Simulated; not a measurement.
Relaxed 32-atom cells of (Al,Ga)N in the wurtzite type, of low symmetry and near-random order, with the end members in the same type and cell. Left out are ordered and sheared cells and those that changed their type; one cell stands for each fraction.

The numbers are results of PBE (plane waves to 420 eV, PAW), not measurements. Spin–orbit coupling is left out; PBE gaps are too small against experiment.

```json
[
 {"cell": "AlN", "fraction of Ga": "0", "volume (Å³/atom)": "10.65"},
 {"cell": "Al7GaN8", "fraction of Ga": "0.1250", "volume (Å³/atom)": "10.78"},
 {"cell": "Al3GaN4", "fraction of Ga": "0.2500", "volume (Å³/atom)": "withheld"},
 {"cell": "Al11Ga5N16", "fraction of Ga": "0.3125", "volume (Å³/atom)": "10.99"},
 {"cell": "Al5Ga3N8", "fraction of Ga": "0.3750", "volume (Å³/atom)": "11.06"},
 {"cell": "AlGaN2", "fraction of Ga": "0.5000", "volume (Å³/atom)": "11.20"},
 {"cell": "Al3Ga5N8", "fraction of Ga": "0.6250", "volume (Å³/atom)": "11.34"},
 {"cell": "AlGa3N4", "fraction of Ga": "0.7500", "volume (Å³/atom)": "11.47"},
 {"cell": "AlGa7N8", "fraction of Ga": "0.8750", "volume (Å³/atom)": "11.61"},
 {"cell": "GaN", "fraction of Ga": "1", "volume (Å³/atom)": "11.76"}
]
```

### Question
Fit y = y0 + (y1 − y0) x − b x (1 − x), with y0 and y1 the end rows to the rows shown by least squares, with x the second column and y the third, and predict the withheld row.

### Answer
The fit gives b = 0.03, with a root-mean-square miss of 0.004 on the rows shown. At x = 0.2500 it predicts 10.92; the run gives 10.93, a miss of -0.01.
